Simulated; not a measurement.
Starting structure for the (100) surface of fcc Pt, one row in 2 of the top plane missing (bottom of the slab: a bare face, its two planes held).

```xyz
11
Lattice="2.8072 0.0000 0.0000 0.0000 5.6144 0.0000 0.0000 0.0000 26.0000" Properties=species:S:1:pos:R:3 pbc="T T T"
Pt     1.4036     1.4036     8.0375
Pt     1.4036     4.2108     8.0375
Pt     0.0000     2.8072    10.0225
Pt     0.0000     0.0000    10.0225
Pt     1.4036     4.2108    12.0075
Pt     1.4036     1.4036    12.0075
Pt     0.0000     0.0000    13.9925
Pt     0.0000     2.8072    13.9925
Pt     1.4036     1.4036    15.9775
Pt     1.4036     4.2108    15.9775
Pt     0.0000     0.0000    17.9625
```

All values below come from PBE (plane waves to 420 eV, PAW).

Set-up: 11 atoms, 9.9 Å thick at the start (thin: gaps and levels are the slab's own); mesh 13x7x1; 0.1 eV smearing; dipole correction on; 4 atoms held, the rest relaxed; symmetry of the start imposed; no spin, no spin-orbit, no U. Held atoms (counted from 1): 1, 2, 3, 4.

Question: Which atoms move most when this structure relaxes, how far, and what energy is gained?

Answer: the energy falls by 0.21 eV. It is one candidate, not shown to be the stable structure of the face. Moves over a fifth of the largest (Å, atoms counted from 1):

```csv
atom,Δx,Δy,Δz
Pt11,0.00,0.00,-0.26
Pt9,0.00,0.06,-0.01
Pt10,0.00,-0.06,-0.01
```

Path of the relaxation:

```
step  E − E_final (eV)  largest force component (eV/Å)
----  ----------------  ------------------------------
1                0.213                           1.365
2                0.017                           0.373
3                0.002                           0.063
4                0.000                           0.007
```
